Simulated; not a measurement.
```yaml
crystal:
  lattice:
    - [4.07294, 0.00000, 0.00000]
    - [-2.03647, 3.52727, 0.00000]
    - [0.00000, 0.00000, 26.63149]
  atoms:
    - { symbol: Ge, position: [0.00000, 0.00000, 0.99966] }
    - { symbol: Ge, position: [0.00000, 0.00000, 0.09409] }
    - { symbol: Ge, position: [0.33333, 0.66667, 0.12537] }
    - { symbol: Ge, position: [0.33333, 0.66667, 0.21888] }
    - { symbol: Ge, position: [0.66667, 0.33333, 0.25006] }
    - { symbol: Ge, position: [0.66667, 0.33333, 0.34369] }
    - { symbol: Ge, position: [0.00000, 0.00000, 0.37487] }
    - { symbol: Ge, position: [0.00000, 0.00000, 0.46838] }
    - { symbol: Ge, position: [0.33333, 0.66667, 0.49966] }
    - { symbol: Ge, position: [0.33333, 0.66667, 0.59409] }
    - { symbol: Ge, position: [0.00000, 0.00000, 0.62537] }
    - { symbol: Ge, position: [0.00000, 0.00000, 0.71888] }
    - { symbol: Ge, position: [0.66667, 0.33333, 0.75006] }
    - { symbol: Ge, position: [0.66667, 0.33333, 0.84369] }
    - { symbol: Ge, position: [0.33333, 0.66667, 0.87487] }
    - { symbol: Ge, position: [0.33333, 0.66667, 0.96838] }
```

Computed with PBE (plane waves to 420 eV, PAW). Spin–orbit coupling is left out; PBE gaps are too small against experiment. Its k-point mesh 12×12×2, Fermi–Dirac width 0.01 eV.

This stack holds a planar fault. Which, and at what energy?

2 × twin boundary in 3C of Ge, layers hccchccc; about 37 mJ/m² each.
